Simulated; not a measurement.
**Gd_Zr+V_O in metastable polar orthorhombic ZrO2**

The numbers are results of PBE, PAW (plane waves to 420 eV), not measurements. Cell: 96 sites, 2×2×2 repeats of a cell of 12 atoms; final energies on a 2×2×2 shifted mesh. Sites at the start: the Zr site; O(2) 2.14 Å away. Finite-size correction: monopole term and site-potential alignment. Dielectric constants: PBE linear response of the host. A cell of this size leaves errors of a few tenths of an eV.  Spin–orbit coupling is left out, and no Hubbard U is applied to the open shells. Each state is the lowest found from its start. The neutral state was started only at 6 μB, with the added electron's spin against the Gd moment; the parallel arrangement (8 μB) has no result here and could lie lower, which would shift the level.

The name describes the start; the neighbours show where the atoms ended.

Charges with a result: +1, 0. Others weren't obtained, and one of them could lie lower, also by skipping a charge.

| charge | moment (μB) | point group | largest move off a lattice site (Å) | neighbours of the last Gd atom of the defect at the end (Å) | image correction with alignment (eV) |
|---|---|---|---|---|---|
| +1 | 7.0 | C1 | 0.49 | O 2.19, O 2.24, O 2.27, O 2.31, O 2.38, O 2.40, O 2.92 | 0.03 |
| 0 | 6.0 | C1 | 0.23 | O 2.19, O 2.28, O 2.29, O 2.33, O 2.37, O 2.39, O 2.95 | 0.00 |

Point groups are those of the whole cell at tolerances of 0.03 and 0.1 Å ("near" where only the looser one holds); none is given for unsettled states.

Transition levels above the valence-band maximum: ε(+1/0) = 2.71 eV. On the lower envelope of the bound states, inside the gap: (+1/0) at 2.71 eV.

Flagged in the runs: a host whose relaxation on this sampling wasn't shown to rest, a strain field that reaches the edge of the cell.

All states together cost around 3 core-hours (rough).
